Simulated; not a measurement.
Consider a 20-atom cell of (Ga,Bi)2O3 started in the beta-gallia structure, site fractions Ga 0.750, Bi 0.250, short-range order -0.17 among the nearest mixed sites of the first mixed sublattice (0 is random, a negative value favours unlike neighbours), space group P1 at the end, its cell sheared by up to 3° against the end member's. Its start:

```
CELL_PARAMETERS angstrom
     -0.18067    -6.76318     0.04102
      6.35602    -1.50352    -0.08954
     -1.44396     3.30029     5.99662
ATOMIC_POSITIONS crystal
  Ga 0.11480 0.68882 0.65823
  Ga 0.72661 0.66605 0.77933
  Ga 0.83470 0.32488 0.27758
  Bi 0.33247 0.34876 0.31070
  Ga 0.64421 0.82433 0.21229
  Ga 0.13474 0.84076 0.21164
  Bi 0.36495 0.13222 0.74835
  Ga 0.85411 0.16186 0.78284
  O  0.10338 0.99478 0.76286
  O  0.67935 0.94687 0.73118
  O  0.87554 0.99993 0.25083
  O  0.38849 0.96981 0.26307
  O  0.80762 0.64381 0.40375
  O  0.25158 0.71595 0.45314
  O  0.14024 0.37573 0.54195
  O  0.70163 0.36647 0.61540
  O  0.95570 0.31649 0.07798
  O  0.52152 0.31247 0.09765
  O  0.04377 0.66677 0.91556
  O  0.52457 0.70326 0.90566
```

Methods: PBE (plane waves to 420 eV, PAW); PBE with spin-orbit coupling (plane waves to 420 eV, PAW); HSE06 (plane waves to 420 eV, PAW). Geometries and values that name no level are of the first. Values not marked SOC have no spin–orbit coupling. Its k-point mesh 4×4×4, Fermi–Dirac width 0.01 eV. HSE06 ran on meshes of its own (3×3×3); its edges and gaps are taken over the mesh and over extra points off it, mostly where PBE has its edges.

Question: Predict the alloy's volume, bond lengths and gap.

Answer: The volume per atom comes out as 14.33 Å³, the Ga–O bonds (within 1.22 times the sum of covalent radii) comes out as 1.934 Å on average, from 1.830 to 2.140 (27) and the Bi–O bonds (within 1.22 times the sum of covalent radii) comes out as 2.377 Å on average, from 2.248 to 2.539 (11). The check of the structure type is not passed: over a tenth of the atoms count other neighbours than the ideal type within 1.2 times their shortest bond (scaled by covalent radii), so no mixing enthalpy is given, the PBE gap over the mesh and listed points off it is 2.63 eV and the HSE06 gap (3×3×3 mesh) comes out as 3.78 eV. The PBE+SOC gap over the mesh and listed points off it is 2.43 eV.
